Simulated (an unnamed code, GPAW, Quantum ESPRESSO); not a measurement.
**One structure in several programs: TiN2 (I4/mcm, 6 atoms in the cell)**

Self-consistent single point.

```
TiN2
1.0
   -2.17406     2.17406     2.66190
    2.17406    -2.17406     2.66190
    2.17406     2.17406    -2.66190
Ti N
2 4
Direct
  0.25000   0.25000   0.00000
  0.75000   0.75000   0.00000
  0.11252   0.38748   0.50000
  0.88748   0.61252   0.50000
  0.38748   0.88748   0.27496
  0.61252   0.11252   0.72504
```

Shared settings, as the unnamed code writes them: kpoints.mp_grid.grid = 9 9 9; scf.occupations.method = fermi_dirac; scf.occupations.width = 0.1 eV. Potentials and cutoffs stand in the table.

```json
[
 {"code": "GPAW", "model": "PBEsol+U, GPAW PAW datasets PBEsol (made by gpaw-setup)", "pressure (GPa)": "–", "largest force (eV/Å)": "0.538", "cutoff": "900 eV"},
 {"code": "Quantum ESPRESSO", "model": "PBEsol+U, PseudoDojo standard norm-conserving (PBESOL) pseudopotentials", "pressure (GPa)": "1.25", "largest force (eV/Å)": "0.244", "cutoff": "85 Ry"},
 {"code": "unnamed code", "model": "PBEsol+U, PAW files made with PBE", "pressure (GPa)": "-0.92", "largest force (eV/Å)": "0.470", "cutoff": "default"}
]
```

Hubbard term: U Ti-3d 7 eV; projectors atomic in Quantum ESPRESSO, ortho-atomic in the unnamed code.

A dash marks a value that a program does not give, or that is left out as unsure.

On the unnamed code's run: spin polarisation is off, so a magnetic state, if there is one, cannot be reached. The U value is a test value, and with U on an open shell several self-consistent states can exist.

The spread over the programs that give each value: pressure within 2.17 GPa; largest force within 0.294 eV/Å.

The unnamed code's pressure is given at a fixed set of plane waves, as the other plane-wave codes print theirs; with its correction for the finite basis it is -0.46 GPa (the shift of 0.47 GPa shows how far the cutoff is from converged). The pressure of GPAW is left out: its cutoff lies under the one at which its stress was checked. The same U acts on different projectors in each program, which moves gaps, moments and pressures.

The starting cell comes from a database of computed structures (which also holds hypothetical and non-ambient phases and stackings), without a prior relaxation at this level.

Left out of this page: FLEUR (not drawn, or without a comparable value); SIESTA (unsound by tests on forces, stress, charge or solver warnings).

Keys are those of the unnamed code.
